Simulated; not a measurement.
```
CELL_PARAMETERS angstrom
      0.00000     5.65942     5.65942
      5.65942    -5.65942     5.65942
      5.65942     5.65942     0.00000
ATOMIC_POSITIONS crystal
  As 0.49957 0.24919 0.49957
  As 0.49957 0.24919 0.00086
  As 0.66667 0.57541 0.66667
  As 0.66410 0.58620 0.16795
  As 0.82407 0.90999 0.82407
  As 0.82407 0.90999 0.35186
  As 0.00086 0.24919 0.49957
  As 0.00000 0.26917 0.00000
  As 0.16795 0.58620 0.66410
  As 0.16795 0.58620 0.16795
  As 0.35186 0.90999 0.82407
  As 0.33333 0.91898 0.33333
  Tl 0.00000 0.00157 0.00000
  Ga 0.00060 0.00006 0.49970
  Ga 0.16869 0.33730 0.16869
  Ga 0.16869 0.33730 0.66262
  Ga 0.33333 0.67104 0.33333
  Ga 0.33671 0.66243 0.83165
  Ga 0.49970 0.00006 0.00060
  Ga 0.49970 0.00006 0.49970
  Ga 0.66262 0.33730 0.16869
  Ga 0.66667 0.32830 0.66667
  Ga 0.83165 0.66243 0.33671
  Ga 0.83165 0.66243 0.83165
```

Spin-polarised, with starting moments of sign As0 As0 As0 As0 As+ As+ As0 As+ As0 As0 As+ As0 Tl+ Ga0 Ga0 Ga0 Ga0 Ga0 Ga0 Ga0 Ga0 Ga0 Ga0 Ga0.

The values are results of PBEsol, no spin-orbit coupling, earlier PAW set, not measurements. Settings: 4×3×4 k-points, 0.01 eV Fermi–Dirac smearing.

What is the computed pressure?

1.7 GPa.

Estimate the gap of the supercell.

0.31 eV.

The atoms were relaxed with the cell held at that of relaxed GaAs, hence the pressure. In so small a cell the defect repeats every few ångströms: this is an ordered compound, not a dilute defect. The defect started on the symmetric site and kept its symmetry, so it may sit on a saddle. With Tl present, leaving out spin-orbit coupling can change the band edges. Seeded moments were not kept for Tl on a Ga site. The cell was made from GaAs in the zinc blende structure (space group F-43m, No. 216) by this change: Tl on a Ga site. The defect cell is spin-polarised and ends with 0.0 μB.
